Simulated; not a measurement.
Step 1 of the relaxation of C vacancy in 2H silicon carbide, charge −1: positions (Å) and forces (eV/Å). Computed with PBE, PAW (plane waves to 420 eV). 2×2×2 shifted k-points, spin-polarised from a moment of 1 μB. The relaxation began from the geometry relaxed at the charge before, with small random moves.

```
95
Lattice="9.2765 0.0000 0.0000 0.0000 10.7116 0.0000 0.0000 0.0000 10.1479" Properties=species:S:1:pos:R:3:forces:R:3 pbc="T T T"
Si     0.1511     1.6644     0.0308    0.0126    0.8988    0.7501
Si    -0.1692     3.5171     2.6147   -0.3520   -1.1641   -0.5041
Si     1.4927     0.9310     2.3510   -0.7458    0.1791    0.4538
Si     1.5369     4.4556     0.0510   -0.1183   -0.8410   -0.6474
C     -0.0431     3.5576     4.4992    0.0276    1.3605    0.0881
C      1.4605     0.9469     4.3280    0.9306   -0.6284    0.8962
C      1.4740     4.3510     1.9272   -0.3539    0.6213    0.3593
Si    -0.0534     1.8146     5.0815    0.7588   -0.8273   -0.1129
Si    -0.0006     3.5471     7.6356    0.2175    0.0785    0.2315
Si     1.5715     0.8731     7.5658    0.3152   -0.0109   -0.0557
Si     1.5214     4.4644     5.0873   -0.1639   -0.1659    0.0554
C      0.0223     1.7699     6.9857   -0.2715    0.1756   -0.1959
C      0.0285     3.5259     9.5460   -0.0900    0.1491   -0.1380
C      1.6711     0.8322     9.4126   -0.3802   -0.1954    0.4822
C      1.5401     4.4582     6.9943    0.0333    0.0806   -0.0974
Si     0.0054     7.1358     0.0088   -0.1672   -0.0652   -0.1599
Si     0.0032     8.9247     2.5063    0.0315    1.2952    0.4034
Si     1.5021     6.2087     2.5436    0.1896   -0.1469    0.0069
Si     1.5569     9.7594    -0.0196    0.7792    0.9338   -0.1752
C     -0.0250     7.1539     1.9114    0.2090   -0.3950   -0.1262
C     -0.0205     8.9269     4.4389    0.0361   -0.1739   -0.2830
C      1.5323     6.2449     4.4502   -0.1535   -0.0114   -0.0899
C      1.5785     9.8207     1.8714   -0.3370   -0.9433    0.0594
Si    -0.0139     7.1429     5.0752    0.0419    0.1209    0.1274
Si     0.0081     8.9267     7.6069    0.0944    0.0610   -0.2178
Si     1.5424     6.2390     7.6279   -0.0934   -0.1025   -0.1574
Si     1.5274     9.8379     5.0182   -0.0167    0.6254    0.0033
C     -0.0013     7.1413     6.9894   -0.0188   -0.1269   -0.0503
C      0.0120     8.9172     9.5058   -0.2120   -0.1266    0.0422
C      1.5471     6.2208     9.5329   -0.0307    0.3569    0.0886
C      1.5545     9.8105     6.9374   -0.1713   -0.2013   -0.0438
Si     3.1451     1.8026    -0.0117   -0.1777   -0.8990   -0.3448
Si     3.0474     3.5363     2.5533    0.1618    0.0133   -0.3871
Si     4.6188     0.8895     2.5358    0.2618   -0.1775   -0.2650
Si     4.6401     4.4592     0.0069   -0.1537   -0.0359    0.0441
C      3.1183     1.7598     1.8701   -0.0298    0.7036    0.1976
C      3.0663     3.5841     4.4434    0.1254   -0.0286    0.0327
C      4.6218     0.8982     4.4333    0.0337    0.0350    0.0382
C      4.5882     4.4878     1.9157   -0.1325   -0.2946   -0.0248
Si     3.0624     1.7878     5.0264   -0.5098   -0.3260    0.0499
Si     3.0884     3.5709     7.6069   -0.0914   -0.3332    0.0490
Si     4.6445     0.8933     7.6039   -0.1234    0.0367    0.1123
Si     4.6165     4.4664     5.0812    0.0408    0.0274   -0.0811
C      3.0987     1.7827     6.9351    0.1411    0.2416    0.1107
C      3.0937     3.5604     9.5174    0.1038    0.5197   -0.0140
C      4.6881     0.8811     9.5092   -0.0311    0.3414   -0.0584
C      4.6345     4.4594     6.9874    0.0111    0.1647   -0.0201
Si     3.0923     7.1204    -0.0036    0.1278    0.0796    0.1558
Si     3.0888     8.9125     2.5298    0.0466    0.3149   -0.2021
Si     4.6246     6.2635     2.5463    0.0220    0.0556   -0.1489
Si     4.6590     9.8125    -0.0094   -0.1850    0.1272    0.1625
C      3.0639     7.1122     1.9076   -0.0165   -0.0279   -0.0155
C      3.0818     8.9374     4.4302    0.0169   -0.2499    0.0375
C      4.6280     6.2610     4.4443   -0.0258   -0.0726    0.2226
C      4.6404     9.8208     1.8955   -0.0265   -0.1321    0.1427
Si     3.0764     7.1447     5.0771    0.0131    0.0976   -0.1895
Si     3.0959     8.9171     7.5871   -0.0486    0.1524    0.2107
Si     4.6317     6.2459     7.6143    0.0810   -0.0386    0.0593
Si     4.6237     9.8289     5.0715    0.0111    0.0503   -0.1014
C      3.0859     7.1291     6.9760    0.0219    0.0093    0.0772
C      3.1201     8.8925     9.5033   -0.1090   -0.0660   -0.1281
C      4.6426     6.2389     9.5242    0.0891   -0.0101   -0.1022
C      4.6435     9.8199     6.9728    0.0652   -0.1472    0.0478
Si     6.2179     1.8203     0.0022    0.0527   -0.9683    0.1864
Si     6.1056     3.5686     2.5334    0.7347    0.4060    0.0667
Si     7.6989     1.0762     2.6440    1.2978    0.2665   -1.1923
Si     7.7567     4.4535    -0.0012   -0.1007   -0.3500    0.4565
C      6.1623     1.7985     1.8907   -0.7409    0.2953    0.3989
C      6.1605     3.5748     4.4564   -0.0433    0.0080   -0.0812
C      7.7125     0.8862     4.4753   -0.8177    0.3313    0.8437
C      7.6546     4.5266     1.9147    0.0114   -0.4843   -0.0455
Si     6.1591     1.7931     5.1009    0.1020   -0.1413   -0.0392
Si     6.1775     3.5739     7.6351    0.0349   -0.1977   -0.1744
Si     7.7589     0.9009     7.6365   -0.2067    0.0310    0.2243
Si     7.7046     4.4808     5.1073    0.0294   -0.2920   -0.0720
C      6.1928     1.7827     7.0042    0.0566    0.2132   -0.1641
C      6.1867     3.5610     9.5301    0.0753    0.6723   -0.0878
C      7.7750     0.9326     9.5634    0.0167   -0.5574   -0.9062
C      7.7289     4.4612     7.0162   -0.1744   -0.0517   -0.2001
Si     6.1906     7.1404     0.0045    0.0222    0.0778    0.1544
Si     6.2029     8.9792     2.5391    0.1177    0.2648   -0.2248
Si     7.7133     6.2682     2.5499   -0.4138    0.0727   -0.0379
Si     7.7606     9.8564    -0.0069   -0.2661    0.1368    0.4798
C      6.1753     7.1839     1.9133    0.0728   -0.0120    0.0575
C      6.1758     8.9431     4.4442    0.0202   -0.0745    0.1063
C      7.7108     6.2514     4.4600    0.0580    0.1593   -0.0469
C      7.7741     9.9618     1.9052    0.0384   -0.7233    0.2064
Si     6.1706     7.1564     5.0853    0.0371    0.0099   -0.1119
Si     6.1969     8.9306     7.6207   -0.1603    0.0248    0.0555
Si     7.7282     6.2446     7.6211    0.1374    0.0671    0.1673
Si     7.7204     9.8317     5.0813    0.0459   -0.1962    0.0716
C      6.1838     7.1390     6.9936   -0.0704    0.0758   -0.0875
C      6.2048     8.9280     9.5310    0.1788   -0.0609   -0.2254
C      7.7381     6.2373     9.5325    0.0156    0.1384   -0.2496
C      7.7338     9.8250     6.9999    0.1240   -0.0829   -0.1886
```

The cell's energy here lies 0.78 eV above the relaxed end, reached after 10 steps.
